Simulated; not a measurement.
A periodic model of molten In44W2O72: The frame is taken from the liquid, at a set temperature of 2300 K (mean kinetic temperature of the stretch 2150 K), run with the CHGNet potential and a short-range wall. O atoms were pushed apart under 1.9 Å during the dynamics, to hinder bonds among them. The volume is set by the preparation, not predicted. It is a model cell: composition and starting density were chosen by hand, and all elements were melted together. Levels lie close to the Fermi energy in this frame, and no moments were tried. The stretch lasted under a few ps.

```yaml
crystal:
  lattice:
    - [11.71169, 0.00000, 0.00000]
    - [0.00000, 11.71169, 0.00000]
    - [0.00000, 0.00000, 11.71169]
  atoms:
    - { symbol: In, position: [0.41568, 0.48501, 0.88290] }
    - { symbol: In, position: [0.43753, 0.66598, 0.24770] }
    - { symbol: In, position: [0.06914, 0.81016, 0.75354] }
    - { symbol: In, position: [0.17519, 0.41643, 0.89992] }
    - { symbol: In, position: [0.16908, 0.66799, 0.03371] }
    - { symbol: In, position: [0.76841, 0.29868, 0.28551] }
    - { symbol: In, position: [0.86513, 0.49672, 0.82186] }
    - { symbol: In, position: [0.35605, 0.70230, 0.79609] }
    - { symbol: In, position: [0.65591, 0.29331, 0.74055] }
    - { symbol: In, position: [0.56537, 0.13824, 0.46669] }
    - { symbol: In, position: [0.57465, 0.41043, 0.46518] }
    - { symbol: In, position: [0.02142, 0.02694, 0.51052] }
    - { symbol: In, position: [0.25640, 0.93588, 0.27889] }
    - { symbol: In, position: [0.84201, 0.78014, 0.94459] }
    - { symbol: In, position: [0.15675, 0.49154, 0.66298] }
    - { symbol: In, position: [0.23601, 0.23111, 0.10254] }
    - { symbol: In, position: [0.27349, 0.03299, 0.56133] }
    - { symbol: In, position: [0.93704, 0.53132, 0.10711] }
    - { symbol: In, position: [0.90118, 0.30846, 0.55919] }
    - { symbol: In, position: [0.09911, 0.93841, 0.98286] }
    - { symbol: In, position: [0.66655, 0.84024, 0.18801] }
    - { symbol: In, position: [0.36265, 0.57360, 0.50997] }
    - { symbol: In, position: [0.96065, 0.28769, 0.06686] }
    - { symbol: In, position: [0.52856, 0.81497, 0.47715] }
    - { symbol: In, position: [0.92714, 0.62341, 0.57765] }
    - { symbol: In, position: [0.77432, 0.02276, 0.40873] }
    - { symbol: In, position: [0.39766, 0.43280, 0.15805] }
    - { symbol: In, position: [0.90676, 0.05505, 0.13626] }
    - { symbol: In, position: [0.17336, 0.14413, 0.79247] }
    - { symbol: In, position: [0.49680, 0.96126, 0.70939] }
    - { symbol: In, position: [0.07237, 0.55853, 0.32506] }
    - { symbol: In, position: [0.03358, 0.23347, 0.33203] }
    - { symbol: In, position: [0.90643, 0.14554, 0.84937] }
    - { symbol: In, position: [0.64815, 0.60479, 0.01430] }
    - { symbol: In, position: [0.48693, 0.09898, 0.21815] }
    - { symbol: In, position: [0.17682, 0.77466, 0.48561] }
    - { symbol: In, position: [0.64528, 0.99924, 0.96348] }
    - { symbol: In, position: [0.74856, 0.96878, 0.66949] }
    - { symbol: In, position: [0.38321, 0.26015, 0.65765] }
    - { symbol: In, position: [0.41901, 0.16081, 0.92328] }
    - { symbol: In, position: [0.68075, 0.31948, 0.04254] }
    - { symbol: In, position: [0.95075, 0.78990, 0.24833] }
    - { symbol: In, position: [0.38444, 0.88794, 0.04114] }
    - { symbol: In, position: [0.62816, 0.59735, 0.72160] }
    - { symbol: W, position: [0.71079, 0.60549, 0.34948] }
    - { symbol: W, position: [0.28975, 0.30220, 0.40802] }
    - { symbol: O, position: [0.13263, 0.78390, 0.31865] }
    - { symbol: O, position: [0.66528, 0.78809, 0.34943] }
    - { symbol: O, position: [0.72203, 0.45508, 0.34219] }
    - { symbol: O, position: [0.77641, 0.12457, 0.72393] }
    - { symbol: O, position: [0.67671, 0.44975, 0.82716] }
    - { symbol: O, position: [0.63356, 0.22782, 0.17624] }
    - { symbol: O, position: [0.07641, 0.01836, 0.34167] }
    - { symbol: O, position: [0.20528, 0.32981, 0.73756] }
    - { symbol: O, position: [0.54668, 0.60296, 0.39313] }
    - { symbol: O, position: [0.27826, 0.02165, 0.97433] }
    - { symbol: O, position: [0.07193, 0.14654, 0.13906] }
    - { symbol: O, position: [0.83004, 0.37971, 0.12507] }
    - { symbol: O, position: [0.84827, 0.17329, 0.01954] }
    - { symbol: O, position: [0.17954, 0.56805, 0.49021] }
    - { symbol: O, position: [0.08300, 0.70992, 0.62288] }
    - { symbol: O, position: [0.85932, 0.93196, 0.54090] }
    - { symbol: O, position: [0.29696, 0.10497, 0.24377] }
    - { symbol: O, position: [0.63713, 0.21196, 0.91008] }
    - { symbol: O, position: [0.76217, 0.36503, 0.63135] }
    - { symbol: O, position: [0.03715, 0.52166, 0.90725] }
    - { symbol: O, position: [0.92658, 0.37399, 0.32720] }
    - { symbol: O, position: [0.03361, 0.65427, 0.16464] }
    - { symbol: O, position: [0.29382, 0.59749, 0.68930] }
    - { symbol: O, position: [0.88720, 0.14965, 0.28050] }
    - { symbol: O, position: [0.65636, 0.90166, 0.79580] }
    - { symbol: O, position: [0.53254, 0.48038, 0.04689] }
    - { symbol: O, position: [0.62097, 0.95503, 0.54527] }
    - { symbol: O, position: [0.73846, 0.64548, 0.50258] }
    - { symbol: O, position: [0.92002, 0.62055, 0.40102] }
    - { symbol: O, position: [0.95125, 0.34312, 0.88221] }
    - { symbol: O, position: [0.05250, 0.40175, 0.16925] }
    - { symbol: O, position: [0.99551, 0.46609, 0.62752] }
    - { symbol: O, position: [0.33035, 0.58714, 0.12112] }
    - { symbol: O, position: [0.40039, 0.83030, 0.25411] }
    - { symbol: O, position: [0.55527, 0.98348, 0.11090] }
    - { symbol: O, position: [0.31677, 0.38473, 0.01462] }
    - { symbol: O, position: [0.89702, 0.80066, 0.75444] }
    - { symbol: O, position: [0.24127, 0.30261, 0.25635] }
    - { symbol: O, position: [0.03130, 0.79528, 0.92025] }
    - { symbol: O, position: [0.81055, 0.97285, 0.93259] }
    - { symbol: O, position: [0.36039, 0.47731, 0.34700] }
    - { symbol: O, position: [0.43272, 0.24627, 0.46216] }
    - { symbol: O, position: [0.51850, 0.50308, 0.59225] }
    - { symbol: O, position: [0.11556, 0.35402, 0.41213] }
    - { symbol: O, position: [0.68483, 0.24485, 0.43143] }
    - { symbol: O, position: [0.29483, 0.38579, 0.54340] }
    - { symbol: O, position: [0.81713, 0.93470, 0.27105] }
    - { symbol: O, position: [0.96629, 0.88150, 0.08547] }
    - { symbol: O, position: [0.23255, 0.82973, 0.10805] }
    - { symbol: O, position: [0.58228, 0.64987, 0.17946] }
    - { symbol: O, position: [0.91722, 0.18418, 0.47030] }
    - { symbol: O, position: [0.23808, 0.59080, 0.91217] }
    - { symbol: O, position: [0.47854, 0.96195, 0.90709] }
    - { symbol: O, position: [0.80884, 0.61745, 0.70724] }
    - { symbol: O, position: [0.04215, 0.04600, 0.86289] }
    - { symbol: O, position: [0.40661, 0.19431, 0.07975] }
    - { symbol: O, position: [0.25581, 0.84140, 0.86008] }
    - { symbol: O, position: [0.60439, 0.02562, 0.34313] }
    - { symbol: O, position: [0.15167, 0.92465, 0.63440] }
    - { symbol: O, position: [0.27756, 0.93372, 0.43950] }
    - { symbol: O, position: [0.48475, 0.29041, 0.79846] }
    - { symbol: O, position: [0.02632, 0.15822, 0.65877] }
    - { symbol: O, position: [0.68284, 0.81167, 0.01226] }
    - { symbol: O, position: [0.50247, 0.74174, 0.69719] }
    - { symbol: O, position: [0.56148, 0.14232, 0.63824] }
    - { symbol: O, position: [0.17452, 0.23572, 0.93467] }
    - { symbol: O, position: [0.35339, 0.09593, 0.70721] }
    - { symbol: O, position: [0.82769, 0.59981, 0.99614] }
    - { symbol: O, position: [0.23299, 0.16162, 0.45260] }
    - { symbol: O, position: [0.50768, 0.64275, 0.88418] }
    - { symbol: O, position: [0.79507, 0.65502, 0.22606] }
    - { symbol: O, position: [0.36227, 0.73371, 0.48953] }
```

Level of theory: PBE, scalar-relativistic without spin-orbit coupling (plane waves to 420 eV, PAW). Sampling: the zone centre alone; Fermi-Dirac width 0.1 eV; no spin polarisation. One k-point is coarse where levels lie close to the Fermi energy, as here: forces can move by some tenths of an eV/Å on a denser mesh.

### Question
What static pressure (without the ions' kinetic part) does the frame have on this sampling and cutoff?

### Answer
8.42 GPa

### Question
Which atoms bear the largest forces, and how large is the r.m.s. force component?

### Answer
W45 (7.09 eV/Å along [-0.02, 0.90, 0.43]), O97 (5.64 eV/Å along [0.10, -0.92, -0.39]), W46 (5.53 eV/Å along [-0.93, 0.18, -0.32]), In19 (5.35 eV/Å along [0.23, 0.71, 0.66]), O98 (5.14 eV/Å along [0.61, -0.37, -0.70]), In8 (4.72 eV/Å along [0.01, 0.92, 0.39]), O96 (4.44 eV/Å along [0.95, 0.03, -0.31]), In5 (4.20 eV/Å along [-0.19, 0.67, 0.72]). The r.m.s. component is 1.56 eV/Å.
